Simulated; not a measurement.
Consider C in the graphite type structure (space group P6_3/mmc, No. 194; a = 2.465 Å, c = 6.730 Å). Axes: x lies along a and z along c of the hexagonal cell.

All numbers come from PBE-D3(BJ) (PAW; 420 eV plane waves; no spin-orbit coupling).

One change was made to it. Results:

| quantity | base | after |
|---|---|---|
| pressure | 0.0 GPa | -3.7 GPa |
| largest internal atomic displacement | – | 0.006 Å |
| energy relative to the base (free energy F) | 0 meV/atom | +2.8 meV/atom |

Question: Which of these changes matches the shifts?
A) strain tensor (xx, yy, zz, yz, xz, xy) = (+0.95, −0.08, −0.92, +0.24, +1.35, −0.01) %
B) isotropic strain +1.62 %
C) isotropic strain +1.91 %

Answer: A, strain tensor (xx, yy, zz, yz, xz, xy) = (+0.95, −0.08, −0.92, +0.24, +1.35, −0.01) %. It leaves the volume per atom at 8.85 Å³ and lowers the space group to P-1 (No. 2). For comparison, the energy relative to the base in the other runs: isotropic strain +1.62 % gives +18 meV/atom; isotropic strain +1.91 % gives +25 meV/atom.

Graphite is a semimetal; all runs use 15×15×5 k-points. Relaxations keep the symmetry of their start, so a distortion to a lower symmetry or another phase is not found.
